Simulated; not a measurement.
Band offset of SrTiO3/SrZrO3 (001) on SrTiO3 by the potential line-up, from a (001) superlattice of 4 unit cells of SrTiO3 and 4 of SrZrO3 (both in the cubic perovskite type), in-plane lattice that of SrTiO3 strained by -1 %, which squeezes the larger SrZrO3 far harder (in-plane stress about 34 GPa, against 3.7 GPa in SrTiO3), so the offsets are those of a heavily compressed SrZrO3; the cell holds Sr8O24Ti4Zr4 (SrZrO3 held in this type, which need not be the stable form; untilted and non-polar, as the cell's symmetry holds it, where a distortion can lie lower). Offsets are the edge of SrZrO3 less that of SrTiO3.

Levels used, each named beside its values: PBE (plane waves to 420 eV, PAW); HSE06 (plane waves to 420 eV, PAW). Geometries and values that name no level are of the first. Spin–orbit coupling is left out; the runs are not spin-polarised; PBE gaps are too small against experiment. Its k-point mesh 6×6×1, Fermi–Dirac width 0.01 eV. HSE06 ran on meshes of its own (5×5×5); its edges and gaps are taken over the mesh and over extra points off it, mostly where PBE has its edges.

```tsv
quantity (eV)	SrTiO3	SrZrO3
valence edge over the bulk's mean potential (HSE06)	4.982	5.403
conduction edge over the same (HSE06)	8.264	10.221
```

In the superlattice the mean electrostatic potential energy in SrZrO3 lies -0.541 eV against that in SrTiO3 (PBE).

Work out the offsets and the type of alignment.

Valence: 5.403 − (4.982) + (-0.541) = -0.12 eV. Conduction: 10.221 − (8.264) + (-0.541) = +1.42 eV. The junction is type I (straddling).
